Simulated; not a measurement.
Start from CsPbCl₃ in the cubic perovskite structure (space group Pm-3m, No. 221).

```
CELL_PARAMETERS angstrom
      5.73565     0.00000     0.00000
      0.00000     5.73565     0.00000
      0.00000     0.00000     5.73565
ATOMIC_POSITIONS crystal
  Cs 0.00000 0.00000 0.00000
  Pb 0.50000 0.50000 0.50000
  Cl 0.00000 0.50000 0.50000
  Cl 0.50000 0.50000 0.00000
  Cl 0.50000 0.00000 0.50000
```

Cartesian axes are those of the cell as printed.

Computed with Kohn–Sham DFT with the PBE functional, run with PAW and 420 eV plane waves, no spin-orbit coupling, earlier PAW set.

For the base:

```
Item                              Value
-----------------------------  --------
Pressure                       0.00 GPa
Shortest interatomic distance   2.868 Å
```

It is then changed as follows: tensile biaxial strain of 4.30 % in the plane normal to [110], as in epitaxy on a mismatched substrate; the out-of-plane cell vector and the atoms relax.

What does the calculation give for the pressure after the change?

The pressure (mean of the normal stresses, compression positive) goes from zero to -0.82 GPa.

Estimate the effect on the shortest interatomic distance.

The shortest interatomic distance goes up by 0.008 Å (2.868 Å → 2.876 Å).

Whether these cells are dynamically stable was not tested. Many cubic perovskites are stable only at high temperature; tilts and polar distortions were not tested. This is not the structure that CsPbCl3 has at room temperature and ambient pressure.
